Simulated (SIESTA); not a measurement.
Short convergence ladders for a (110) slab of HfGe2 (cut from a parent of space group no. 63; 6 atoms in the cell)

```xyz
6
Lattice="3.7340 0.0000 0.0000 0.0000 7.6848 0.0000 0.0000 0.0000 16.8770" Properties=species:S:1:pos:R:3 pbc="T T T"
Ge     0.9335     4.0540     8.2209
Ge     2.8005     5.7755     8.6561
Ge     2.8005     1.3054     7.5260
Ge     0.9335     0.8394     9.3510
Hf     0.9335     6.9096     7.0000
Hf     2.8005     2.9199     9.8770
```

Base method: LDA PW92, numerical atomic orbitals DZP, PseudoDojo LDA standard norm-conserving potentials (rewritten from UPF to PSML) (SIESTA).

Base settings: XC.functional = LDA; XC.authors = PW92; potentials = PseudoDojo LDA standard; PAO.BasisSize = DZP; PAO.EnergyShift = 0.01 Ry; MeshCutoff = 300 Ry; kgrid.MonkhorstPack = 4 2 1; OccupationFunction = MP; OccupationMPOrder = 0; ElectronicTemperature = 1160.45 K.

**The vacuum**

The mesh stays at the base's, so the ladder's end is converged at best in this setting alone.

Only quantities that move along the ladder and can be compared are tabulated; forces are left out, as grid noise moves with the cell.

| vacuum between outermost atoms (Å) | free energy less the last step's (meV/atom) |
|---|---|
| 3.0 | -293.77 |
| 4.0 | -125.22 |
| 5.0 | -29.75 |
| 6.0 | -3.71 |
| 7.0 | -1.25 |
| 8.0 | -0.55 |
| 10.0 | -0.12 |
| 12.0 | -0.02 |
| 14.0 | -0.01 |
| 17.0 | 0.00 |
| 20.0 | 0.00 |
| 25.0 | 0.00 |
| 30.0 | 0.00 |

Smallest vacuum between outermost atoms (Å) that holds the free energy within 1 meV/atom of the last step, with all finer ones: 8.0; the step before is off by 1.3 meV/atom.

**The k-point mesh**

Only quantities that move along the ladder and can be compared are tabulated.

```tsv
kgrid.MonkhorstPack	free energy less the last step's (meV/atom)	largest difference of a force vector from the last step's (eV/Å)
2 1 1	172.74	0.767
3 2 1	11.81	0.327
4 2 1	-3.30	0.278
5 3 1	-4.79	0.159
6 3 1	-0.65	0.061
7 3 1	0.16	0.094
8 4 1	4.70	0.025
9 5 1	2.07	0.039
10 5 1	1.09	0.043
12 6 1	-0.65	0.017
14 7 1	-0.18	0.009
17 8 1	0.36	0.008
23 11 1	0.00	0.000
```

Coarsest kgrid.MonkhorstPack that holds the free energy within 1 meV/atom of the last step, with all finer ones: 12 6 1; the step before is off by 1.1 meV/atom.

On the base run: the starting cell comes from a database of computed structures (which also holds hypothetical and non-ambient phases and stackings), without a prior relaxation at this level. The slab is cut from that crystal, and its faces are unrelaxed. Its lattice was rescaled by up to half a per cent. Spin polarisation is off, though cut faces can carry moments; the slab shows no gap. Values carry the incompleteness of an atom-centred basis. In the base run, forces exceed 1 eV/Å. Without a gap this mesh is coarse (it stands for a supercell whose shortest in-plane vector is 15 Å).

Left out of this page: 1 run of the series outside the window shown, repeating another row's setting, or not comparable.
